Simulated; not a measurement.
The reference is Al₂Cu (space group I4/mcm, No. 140; a = 6.059 Å, c = 4.874 Å). Axes: x, y, z lie along a, b, c of the conventional cell.

Computed with an electronic-structure code, PBE, PAW, cutoff 420 eV, spin-orbit coupling left out, earlier PAW set.

Strains are applied to the cell and any free atomic positions relax; under biaxial strain the out-of-plane vector relaxes too.

One change was made to it. Results:

```csv
quantity,base,after
energy relative to the base (free energy F),0 meV/atom,+12 meV/atom
"pressure (mean of the normal stresses, compression positive)",0.0 GPa,-3.5 GPa
```

Problem. What was done to the base?
A. uniaxial strain ε_xx = −3.76 %
B. isotropic strain +0.99 %
C. isotropic strain −1.86 %
D. biaxial strain −0.88 %, plane normal [001], relaxed out of plane
E. uniaxial strain ε_yy = +3.96 %

Solution. E, uniaxial strain ε_yy = +3.96 %. For comparison, the pressure in the other runs: isotropic strain −1.86 % gives 6.4 GPa; biaxial strain −0.88 %, plane normal [001], relaxed out of plane gives 1.1 GPa; uniaxial strain ε_xx = −3.76 % gives 4.2 GPa; isotropic strain +0.99 % gives -2.8 GPa.

A biaxial case was relaxed in a doubled cell and then solved in the primitive one. Without a gap, meshes like the base's 12×12×12 leave anisotropic stresses uncertain by several tenths of a GPa, and small strain energies with them. Stability against distortions was not tested. The final runs are not spin-polarised.
